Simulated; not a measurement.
# BaH2, response to strain and stress

Consider BaH$_{2}$ (space group P-3m1, No. 164; a = 4.036 Å, c = 3.459 Å). Axes: x lies along a and z along c of the hexagonal cell.

Atoms relax in every strained cell; under biaxial strain the out-of-plane vector relaxes, under stress the whole cell.

Calculations: PBE-D3(BJ), no SOC.

Notes on the quantities. electron mass: principal values.

```tsv
case	out-of-plane strain	electron mass	band gap	pressure
base	–	0.29, 1.4, 1.4 mₑ	0.71 eV	0.00 GPa
biaxial strain −2.23 %, plane normal [001]	-1.85 %	0.29, 1.3, 1.3 mₑ	?	1.14 GPa
biaxial strain −1.78 %, plane normal [001]	-1.55 %	0.29, 1.3, 1.3 mₑ	0.53 eV	0.88 GPa
biaxial strain −1.49 %, plane normal [001]	-1.34 %	0.29, 1.3, 1.3 mₑ	0.56 eV	0.72 GPa
biaxial strain +0.50 %, plane normal [001]	+0.43 %	0.29, 1.5, 1.5 mₑ	0.75 eV	-0.24 GPa
biaxial strain +0.61 %, plane normal [001]	+0.57 %	0.29, 1.5, 1.5 mₑ	0.76 eV	-0.29 GPa
biaxial strain +2.96 %, plane normal [001]	+3.69 %	0.30, 1.7, 1.7 mₑ	0.99 eV	-1.14 GPa
biaxial strain +4.56 %, plane normal [001]	?	0.30, 1.8, 1.8 mₑ	1.13 eV	-1.58 GPa
isotropic strain +4.11 %	–	0.30, 1.8, 1.8 mₑ	1.03 eV	-1.59 GPa
1 GPa uniaxial compression along x	–	0.14, 0.61, 1.2 mₑ	0.97 eV	–
```

Task: What belongs in the blanks?

Result: 
- biaxial strain −2.23 %, plane normal [001], band gap: 0.48 eV
- biaxial strain +4.56 %, plane normal [001], out-of-plane strain: +6.55 %

Effective masses come from finite differences of ±0.01 Å⁻¹. Relaxations keep the symmetry that start and load share; stability was not tested. Under uniaxial compression the gap and masses jump far off the trend of the strained cells: the structure may have changed there, so that row should not be read as a small elastic response. The cell may lie outside the range where this phase exists. The base is a generated model structure; BaH2 need not exist in this form.
